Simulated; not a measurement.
Take InHO$_{2}$ (space group Pmn2_1, No. 31; a = 3.292 Å, b = 4.563 Å, c = 5.294 Å) as the base. Axes: x, y, z lie along a, b, c of the conventional cell.

Perturbation: a pure shear with ε_yz = ε_zy = 0.0104, atoms relaxed at fixed cell.

Levels (PAW): PBEsol (420 eV, scalar-relativistic without spin-orbit coupling); r2SCAN (500 eV, no SOC); HSE06 (420 eV, no SOC).

At the geometry relaxed with PBEsol, these levels gave the following band gaps, in shuffled order: (a) 2.63 eV, (b) 1.96 eV, (c) 3.61 eV.

Question: Match each gap to its level.

Answer: (a) r2SCAN; (b) PBEsol; (c) HSE06.

Single points use the geometry relaxed with PBEsol. The cells carry an imposed strain or load. Stability against distortions was not tested.
